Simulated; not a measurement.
Band offset of BaTiO3/PbTiO3 (001) on SrTiO3 by the potential line-up, from a (001) superlattice of 4 unit cells of BaTiO3 and 4 of PbTiO3 (both in the cubic perovskite type), in-plane lattice that of SrTiO3; the cell holds Ba4O24Ti8Pb4 (BaTiO3 and PbTiO3 held in this type, which need not be the stable form; untilted and non-polar, as the cell's symmetry holds it, where a distortion can lie lower). Offsets are the edge of PbTiO3 less that of BaTiO3.

Methods: PBE (plane waves to 420 eV, PAW); HSE06 (plane waves to 420 eV, PAW). Geometries and values that name no level are of the first. Scalar-relativistic, without spin–orbit coupling; the runs are not spin-polarised; with elements this heavy it can move edges by tenths of an eV. Its k-point mesh 6×6×1, Fermi–Dirac width 0.01 eV. HSE06 ran on meshes of its own (5×5×5); its edges and gaps are taken over the mesh and over extra points off it, mostly where PBE has its edges.

```json
[
 {"quantity (eV)": "valence edge over the bulk's mean potential (HSE06)", "BaTiO3": "3.808", "PbTiO3": "4.478"},
 {"quantity (eV)": "conduction edge over the same (HSE06)", "BaTiO3": "6.978", "PbTiO3": "7.194"}
]
```

In the superlattice the mean electrostatic potential energy in PbTiO3 lies -0.025 eV against that in BaTiO3 (PBE).

Work out the offsets and the type of alignment.

Valence: 4.478 − (3.808) + (-0.025) = +0.64 eV. Conduction: 7.194 − (6.978) + (-0.025) = +0.19 eV. The junction is type II (staggered).
